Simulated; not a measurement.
What pressure 30 GPa does to Ga2O3

Start from Ga₂O₃ in the corundum structure (space group R-3c, No. 167; a = 5.000 Å, c = 13.449 Å (hexagonal axes)).

The change: a hydrostatic pressure of 30 GPa.

The values are results of PBEsol, no spin-orbit coupling, not measurements. Settings: 8×8×8 k-points, 0.05 eV Fermi–Dirac smearing.

The density goes up by 0.733 g/cm³ (6.41 g/cm³ → 7.15 g/cm³) and the c/a ratio shrinks by 0.0423 (2.690 → 2.647). The shortest interatomic distance decreases by 0.068 Å, from 1.931 Å to 1.863 Å and the enthalpy H = E + PV relative to the base's energy comes out as +1.72 eV/atom. The band gap rises by 1.16 eV (2.70 eV → 3.86 eV) (an upper bound: an edge found on the path is not a true extremum; the changed cell).

Final structure:

```
CELL_PARAMETERS angstrom
      2.42441     1.39974     4.27874
     -2.42441     1.39974     4.27874
      0.00000    -2.79947     4.27874
ATOMIC_POSITIONS crystal
  Ga 0.64333 0.64333 0.64333
  Ga 0.14333 0.14333 0.14333
  Ga 0.35667 0.35667 0.35667
  Ga 0.85667 0.85667 0.85667
  O  0.75000 0.44758 0.05242
  O  0.05242 0.75000 0.44758
  O  0.25000 0.55242 0.94758
  O  0.55242 0.94758 0.25000
  O  0.94758 0.25000 0.55242
  O  0.44758 0.05242 0.75000
```

Load acts through the strain it causes; cell and atoms are relaxed under it. Whether these cells are dynamically stable was not tested. No other phases were tried under pressure.
